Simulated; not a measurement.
Starting structure for C on the 1x1 (0001) surface of hcp Ti, one in a 2x1 cell, started at the site 'hollow Ti-Ti-Ti over Ti at depth 2.2 Å'.

```xyz
9
Lattice="5.8773 0.0000 0.0000 -1.4693 2.5449 0.0000 0.0000 0.0000 26.0000" Properties=species:S:1:pos:R:3 pbc="T T T"
Ti     1.4693     0.8483     9.6168
Ti     4.4080     0.8483     9.6168
Ti     0.0000     1.6966    11.7793
Ti     2.9386     1.6966    11.7793
Ti     1.4693     0.8483    14.2207
Ti     4.4080     0.8483    14.2207
Ti     0.0000     1.6966    16.3832
Ti     2.9386     1.6966    16.3832
C      1.4693     0.8483    18.1232
```

Computed with PBE (plane waves to 420 eV, PAW).

Model: 9-atom slab, 6.8 Å thick at the start under the adsorbate (thin: gaps and levels are the slab's own), 6x12x1 mesh, Fermi-Dirac 0.1 eV, dipole correction, 4 atoms held, the rest relaxed; start symmetry kept, larger cells not searched; no spin, no spin-orbit, no U, no dispersion correction. Held atoms (counted from 1): 1, 2, 3, 4.

Which atoms move most when this structure relaxes, how far, and what energy is gained?

the energy falls by 2.44 eV. At the end it is bonded to 3 Ti. In PBE it is, or lies within 0.03 eV of, the lowest of the starts that converged. Moves over a fifth of the largest (Å, atoms counted from 1):

| atom | Δx | Δy | Δz |
|---|---|---|---|
| C9 | 0.07 | 0.04 | -0.76 |
| Ti8 | 0.08 | 0.05 | 0.14 |

Path of the relaxation:

| step | E − E_final (eV) | largest force component (eV/Å) |
|---|---|---|
| 1 | 2.443 | 3.506 |
| 2 | 1.216 | 3.444 |
| 3 | 0.338 | 2.008 |
| 4 | 0.060 | 0.573 |
| 5 | 0.004 | 0.219 |
| 6 | 0.000 | 0.044 |
| 7 | 0.000 | 0.009 |
